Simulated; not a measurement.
Lattice constant a of rock-salt alkali halides: LDA against PBE

unnamed code (plane waves, PAW); cells keep the symmetry of their structure type. The program is a plane-wave DFT code; potentials: the later of its two PAW sets. Static lattice, each level relaxed to under 0.1 GPa.

Here x stands for PBE a and y for LDA less PBE.

| solid | PBE a (Å) | LDA less PBE (Å) |
|---|---|---|
| LiF | 4.068 | -0.159 |
| NaCl | 5.696 | -0.231 |
| KCl | 6.382 | -0.305 |
| NaI | 6.528 | -0.269 |
| RbCl | 6.699 | ? |
| KBr | 6.706 | -0.334 |
| RbBr | 7.018 | -0.350 |

### Question
Fit y against x with a straight line, and predict the withheld value at x = 6.699.

### Answer
With u = x - 6.1, the rows have u = -2.0320, -0.4040, 0.2820, 0.4280, 0.6060, 0.9180. Means: u -0.033667, y -0.2747. About the means, the sum of products is -0.36392 and the sum of squares of u is 5.7581; the slope is their ratio. Least squares gives y = -0.2768 - 0.06320·u. Residuals (row less fit): -0.0106, 0.0203, -0.0104, 0.0348, -0.0189, -0.0152; standard error 0.0247 (degrees of freedom: 4). The slope is -0.0632 with a standard error of 0.010. At the withheld row, u = 0.5990, so y = -0.2768 - 0.06320 × 0.5990 = -0.3147 Å. The calculation gives -0.321 Å, 0.0063 Å below the prediction (3.3 % of the range of y in the table). The row lies between fitted rows. From the scatter of the fitted rows alone, a prediction at this place has a standard error of 0.0274 Å, so the miss is 0.2 times that.

The rows are a random draw from the solids of this series computed here; series whose standard error about the line passes 12 to 30 % of the range of y, or with no trend, aren't shown in this form.
